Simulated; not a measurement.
Energy of HfGe2 (space group No. 191) less that of HfGe2 (space group No. 63), by level of theory

No measured value is used here. The No. 191 phase is a hypothetical AlB2-type cell. It relaxed to a = 4.41 Å, c = 3.40 Å under PBE and to a similar shape under PBEsol, but to a much flatter cell, a = 4.70 Å, c = 2.81 Å, under PBE-D3(BJ). The gap between the PBE and PBE-D3(BJ) values therefore reflects this change of structure too, not dispersion at a like geometry.

| level (code) | value (meV/atom) |
|---|---|
| PBE | 519 |
| PBEsol | (withheld) |
| PBE-D3(BJ) | 404 |

Task: What belongs in the gaps?

Result: 
- PBEsol, value (meV/atom): 544

Density-functional levels without +SOC have no spin–orbit coupling. Each level is taken at its own relaxed cell. The program's density-functional and Hartree–Fock values are scalar-relativistic unless marked +SOC, with PAW data made under PBE.
